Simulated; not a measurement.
## Fault energy of cubic InP on sliding a {111} shuffle plane along <112>

Cell of 6 layers at fixed height, atoms free along the normal alone. Materials are held in the type named, stable or not.

Method: PBE (plane waves to 420 eV, PAW). No spin–orbit coupling; PBE gaps are too small against experiment.

```json
[
 {"slide (a/6<112>)": "0.2", "γ (mJ/m²)": "70"},
 {"slide (a/6<112>)": "0.4", "γ (mJ/m²)": "___"},
 {"slide (a/6<112>)": "0.5", "γ (mJ/m²)": "400"},
 {"slide (a/6<112>)": "0.6", "γ (mJ/m²)": "547"},
 {"slide (a/6<112>)": "0.8", "γ (mJ/m²)": "___"},
 {"slide (a/6<112>)": "1.25", "γ (mJ/m²)": "857"},
 {"slide (a/6<112>)": "1.5", "γ (mJ/m²)": "917"},
 {"slide (a/6<112>)": "1.75", "γ (mJ/m²)": "1145"}
]
```

Q: Fill in the missing entries.

A: 
- 0.4, γ (mJ/m²): 266
- 0.8, γ (mJ/m²): 809
